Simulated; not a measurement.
Structure of molten In48Zn24O96 (periodic cell): The frame is taken from the liquid, at a set temperature of 2300 K (mean kinetic temperature of the stretch 2302 K), run with the CHGNet potential and a short-range wall. O atoms were pushed apart under 1.9 Å during the dynamics, to hinder bonds among them. The volume is set by the preparation, not predicted. It is a model cell: composition and starting density were chosen by hand, and all elements were melted together. Levels lie close to the Fermi energy in this frame, and no moments were tried. The stretch lasted under a few ps.

```yaml
crystal:
  lattice:
    - [13.13474, 0.00000, 0.00000]
    - [0.00000, 13.13474, 0.00000]
    - [0.00000, 0.00000, 13.13474]
  atoms:
    - { symbol: In, position: [0.71834, 0.58143, 0.92044] }
    - { symbol: In, position: [0.08429, 0.67311, 0.73032] }
    - { symbol: In, position: [0.59211, 0.58995, 0.12919] }
    - { symbol: In, position: [0.86978, 0.48687, 0.14672] }
    - { symbol: In, position: [0.01208, 0.98283, 0.31347] }
    - { symbol: In, position: [0.40042, 0.94889, 0.15037] }
    - { symbol: In, position: [0.57860, 0.33078, 0.05926] }
    - { symbol: In, position: [0.17802, 0.07090, 0.86024] }
    - { symbol: In, position: [0.77516, 0.83113, 0.77101] }
    - { symbol: In, position: [0.57271, 0.57915, 0.44341] }
    - { symbol: In, position: [0.33248, 0.59699, 0.49455] }
    - { symbol: In, position: [0.32648, 0.23321, 0.77282] }
    - { symbol: In, position: [0.18248, 0.05366, 0.13225] }
    - { symbol: In, position: [0.39468, 0.85514, 0.40548] }
    - { symbol: In, position: [0.07241, 0.17239, 0.61491] }
    - { symbol: In, position: [0.70830, 0.82972, 0.51287] }
    - { symbol: In, position: [0.79063, 0.23507, 0.10122] }
    - { symbol: In, position: [0.75936, 0.05547, 0.83812] }
    - { symbol: In, position: [0.12391, 0.52004, 0.28306] }
    - { symbol: In, position: [0.32741, 0.04163, 0.64675] }
    - { symbol: In, position: [0.02899, 0.96167, 0.71603] }
    - { symbol: In, position: [0.00899, 0.49507, 0.89805] }
    - { symbol: In, position: [0.82460, 0.43099, 0.46228] }
    - { symbol: In, position: [0.57237, 0.76950, 0.26642] }
    - { symbol: In, position: [0.57744, 0.18028, 0.70696] }
    - { symbol: In, position: [0.50706, 0.46155, 0.86350] }
    - { symbol: In, position: [0.03511, 0.45126, 0.56131] }
    - { symbol: In, position: [0.34893, 0.34578, 0.49749] }
    - { symbol: In, position: [0.40129, 0.44099, 0.26034] }
    - { symbol: In, position: [0.49127, 0.13358, 0.92462] }
    - { symbol: In, position: [0.75011, 0.31866, 0.83819] }
    - { symbol: In, position: [0.05167, 0.25272, 0.07115] }
    - { symbol: In, position: [0.17812, 0.84957, 0.93222] }
    - { symbol: In, position: [0.27767, 0.82281, 0.69244] }
    - { symbol: In, position: [0.53365, 0.03023, 0.49851] }
    - { symbol: In, position: [0.72177, 0.96681, 0.29750] }
    - { symbol: In, position: [0.31123, 0.30474, 0.98884] }
    - { symbol: In, position: [0.49849, 0.15800, 0.24811] }
    - { symbol: In, position: [0.24040, 0.27133, 0.23663] }
    - { symbol: In, position: [0.29894, 0.49957, 0.72090] }
    - { symbol: In, position: [0.44905, 0.79565, 0.91621] }
    - { symbol: In, position: [0.63306, 0.30847, 0.35168] }
    - { symbol: In, position: [0.56068, 0.42805, 0.63362] }
    - { symbol: In, position: [0.94508, 0.83687, 0.94033] }
    - { symbol: In, position: [0.60216, 0.64496, 0.72015] }
    - { symbol: In, position: [0.19156, 0.80987, 0.30025] }
    - { symbol: In, position: [0.66660, 0.00592, 0.05401] }
    - { symbol: In, position: [0.24347, 0.06460, 0.43292] }
    - { symbol: Zn, position: [0.64692, 0.80914, 0.01469] }
    - { symbol: Zn, position: [0.78856, 0.75474, 0.13368] }
    - { symbol: Zn, position: [0.12659, 0.68564, 0.51422] }
    - { symbol: Zn, position: [0.31152, 0.66661, 0.13168] }
    - { symbol: Zn, position: [0.28499, 0.64767, 0.91960] }
    - { symbol: Zn, position: [0.79972, 0.23575, 0.61440] }
    - { symbol: Zn, position: [0.96753, 0.34434, 0.31413] }
    - { symbol: Zn, position: [0.02306, 0.80114, 0.15629] }
    - { symbol: Zn, position: [0.92298, 0.06884, 0.07026] }
    - { symbol: Zn, position: [0.15283, 0.64420, 0.07442] }
    - { symbol: Zn, position: [0.15829, 0.42784, 0.09525] }
    - { symbol: Zn, position: [0.17843, 0.35316, 0.78670] }
    - { symbol: Zn, position: [0.91672, 0.17090, 0.39892] }
    - { symbol: Zn, position: [0.97446, 0.62896, 0.01305] }
    - { symbol: Zn, position: [0.82156, 0.50127, 0.68808] }
    - { symbol: Zn, position: [0.12486, 0.89886, 0.49064] }
    - { symbol: Zn, position: [0.54967, 0.94870, 0.73906] }
    - { symbol: Zn, position: [0.13779, 0.24181, 0.40290] }
    - { symbol: Zn, position: [0.88122, 0.71573, 0.64709] }
    - { symbol: Zn, position: [0.98367, 0.64414, 0.42477] }
    - { symbol: Zn, position: [0.87078, 0.99077, 0.51183] }
    - { symbol: Zn, position: [0.70270, 0.15735, 0.50122] }
    - { symbol: Zn, position: [0.80154, 0.64337, 0.35194] }
    - { symbol: Zn, position: [0.00662, 0.26202, 0.87993] }
    - { symbol: O, position: [0.52773, 0.27579, 0.83413] }
    - { symbol: O, position: [0.56868, 0.58322, 0.59301] }
    - { symbol: O, position: [0.12717, 0.84949, 0.75205] }
    - { symbol: O, position: [0.09570, 0.39012, 0.98370] }
    - { symbol: O, position: [0.97338, 0.52036, 0.36356] }
    - { symbol: O, position: [0.47240, 0.47320, 0.08004] }
    - { symbol: O, position: [0.70606, 0.97620, 0.44498] }
    - { symbol: O, position: [0.20064, 0.66696, 0.22515] }
    - { symbol: O, position: [0.49939, 0.81425, 0.05911] }
    - { symbol: O, position: [0.96337, 0.68278, 0.86852] }
    - { symbol: O, position: [0.51440, 0.61273, 0.25870] }
    - { symbol: O, position: [0.08242, 0.31520, 0.67206] }
    - { symbol: O, position: [0.13753, 0.14105, 0.26173] }
    - { symbol: O, position: [0.02604, 0.33129, 0.46328] }
    - { symbol: O, position: [0.68782, 0.24751, 0.96326] }
    - { symbol: O, position: [0.68178, 0.45260, 0.39601] }
    - { symbol: O, position: [0.10247, 0.56644, 0.45709] }
    - { symbol: O, position: [0.38873, 0.90874, 0.74536] }
    - { symbol: O, position: [0.19913, 0.24792, 0.86336] }
    - { symbol: O, position: [0.58347, 0.06539, 0.82793] }
    - { symbol: O, position: [0.82163, 0.60566, 0.49644] }
    - { symbol: O, position: [0.68709, 0.87372, 0.16430] }
    - { symbol: O, position: [0.87550, 0.21846, 0.84397] }
    - { symbol: O, position: [0.44154, 0.69717, 0.46308] }
    - { symbol: O, position: [0.17817, 0.72896, 0.85209] }
    - { symbol: O, position: [0.86928, 0.94566, 0.79772] }
    - { symbol: O, position: [0.38952, 0.04358, 0.42938] }
    - { symbol: O, position: [0.44744, 0.13382, 0.63119] }
    - { symbol: O, position: [0.91111, 0.15596, 0.19242] }
    - { symbol: O, position: [0.17724, 0.50780, 0.81845] }
    - { symbol: O, position: [0.05083, 0.53695, 0.12885] }
    - { symbol: O, position: [0.48645, 0.88338, 0.52680] }
    - { symbol: O, position: [0.09586, 0.36769, 0.24487] }
    - { symbol: O, position: [0.88347, 0.10543, 0.60674] }
    - { symbol: O, position: [0.56680, 0.17978, 0.41085] }
    - { symbol: O, position: [0.25809, 0.90595, 0.54561] }
    - { symbol: O, position: [0.52472, 0.91434, 0.30722] }
    - { symbol: O, position: [0.87921, 0.38833, 0.61192] }
    - { symbol: O, position: [0.79812, 0.07240, 0.02655] }
    - { symbol: O, position: [0.23927, 0.72534, 0.43970] }
    - { symbol: O, position: [0.46915, 0.46251, 0.43706] }
    - { symbol: O, position: [0.95554, 0.58276, 0.68699] }
    - { symbol: O, position: [0.71871, 0.18961, 0.75019] }
    - { symbol: O, position: [0.28561, 0.46889, 0.56660] }
    - { symbol: O, position: [0.85110, 0.87204, 0.59182] }
    - { symbol: O, position: [0.27639, 0.44256, 0.35633] }
    - { symbol: O, position: [0.03169, 0.99112, 0.57228] }
    - { symbol: O, position: [0.07048, 0.09081, 0.01422] }
    - { symbol: O, position: [0.51001, 0.30507, 0.21673] }
    - { symbol: O, position: [0.30865, 0.76655, 0.00432] }
    - { symbol: O, position: [0.55546, 0.60223, 0.89933] }
    - { symbol: O, position: [0.68238, 0.46915, 0.76574] }
    - { symbol: O, position: [0.16292, 0.95376, 0.36246] }
    - { symbol: O, position: [0.18934, 0.01591, 0.72738] }
    - { symbol: O, position: [0.34785, 0.12727, 0.23454] }
    - { symbol: O, position: [0.84971, 0.66189, 0.22350] }
    - { symbol: O, position: [0.48580, 0.02235, 0.04256] }
    - { symbol: O, position: [0.30391, 0.36638, 0.13310] }
    - { symbol: O, position: [0.88189, 0.51765, 0.98797] }
    - { symbol: O, position: [0.85860, 0.02171, 0.35491] }
    - { symbol: O, position: [0.89381, 0.80224, 0.07147] }
    - { symbol: O, position: [0.30688, 0.23688, 0.38265] }
    - { symbol: O, position: [0.24438, 0.16090, 0.56038] }
    - { symbol: O, position: [0.44881, 0.53841, 0.70648] }
    - { symbol: O, position: [0.33267, 0.11303, 0.88789] }
    - { symbol: O, position: [0.67599, 0.72332, 0.37827] }
    - { symbol: O, position: [0.69858, 0.67487, 0.04363] }
    - { symbol: O, position: [0.21179, 0.20497, 0.06985] }
    - { symbol: O, position: [0.34146, 0.39529, 0.84969] }
    - { symbol: O, position: [0.78294, 0.25644, 0.41814] }
    - { symbol: O, position: [0.07487, 0.75678, 0.02716] }
    - { symbol: O, position: [0.26114, 0.91962, 0.08098] }
    - { symbol: O, position: [0.65858, 0.28460, 0.57325] }
    - { symbol: O, position: [0.40941, 0.34541, 0.65708] }
    - { symbol: O, position: [0.00342, 0.12443, 0.77969] }
    - { symbol: O, position: [0.05286, 0.14704, 0.43730] }
    - { symbol: O, position: [0.21846, 0.66981, 0.65964] }
    - { symbol: O, position: [0.05814, 0.92979, 0.89593] }
    - { symbol: O, position: [0.68003, 0.29298, 0.18648] }
    - { symbol: O, position: [0.35567, 0.82094, 0.24240] }
    - { symbol: O, position: [0.64036, 0.07782, 0.21036] }
    - { symbol: O, position: [0.72796, 0.71525, 0.62418] }
    - { symbol: O, position: [0.91739, 0.29596, 0.02099] }
    - { symbol: O, position: [0.63519, 0.04506, 0.61218] }
    - { symbol: O, position: [0.87085, 0.44327, 0.82967] }
    - { symbol: O, position: [0.69510, 0.47243, 0.06552] }
    - { symbol: O, position: [0.75068, 0.68619, 0.80695] }
    - { symbol: O, position: [0.40370, 0.68462, 0.82230] }
    - { symbol: O, position: [0.02291, 0.76625, 0.30539] }
    - { symbol: O, position: [0.85874, 0.36641, 0.23235] }
    - { symbol: O, position: [0.71965, 0.90938, 0.93006] }
    - { symbol: O, position: [0.01635, 0.76350, 0.55091] }
    - { symbol: O, position: [0.45756, 0.24379, 0.00774] }
    - { symbol: O, position: [0.06765, 0.93531, 0.19341] }
    - { symbol: O, position: [0.57148, 0.81535, 0.79894] }
    - { symbol: O, position: [0.25121, 0.55963, 0.03847] }
```

Computed with PBE, scalar-relativistic without spin-orbit coupling (plane waves to 420 eV, PAW). Sampling: the zone centre alone; Fermi-Dirac width 0.1 eV; no spin polarisation. One k-point is coarse where levels lie close to the Fermi energy, as here: forces can move by some tenths of an eV/Å on a denser mesh.

Question: What static pressure (without the ions' kinetic part) does the frame have on this sampling and cutoff?

Answer: 5.31 GPa

Question: Which atoms bear the largest forces, and how large is the r.m.s. force component?

Answer: Zn60 (5.29 eV/Å along [-0.58, 0.74, -0.34]), In8 (5.20 eV/Å along [-0.40, 0.43, 0.81]), In12 (4.95 eV/Å along [0.90, 0.11, -0.41]), In45 (4.68 eV/Å along [0.02, 0.69, 0.73]), O166 (4.67 eV/Å along [0.32, -0.13, -0.94]), O165 (4.58 eV/Å along [-0.34, 0.64, 0.70]), In5 (4.56 eV/Å along [-0.58, 0.55, 0.60]), O148 (4.46 eV/Å along [-0.48, -0.81, 0.35]). The r.m.s. component is 1.38 eV/Å.
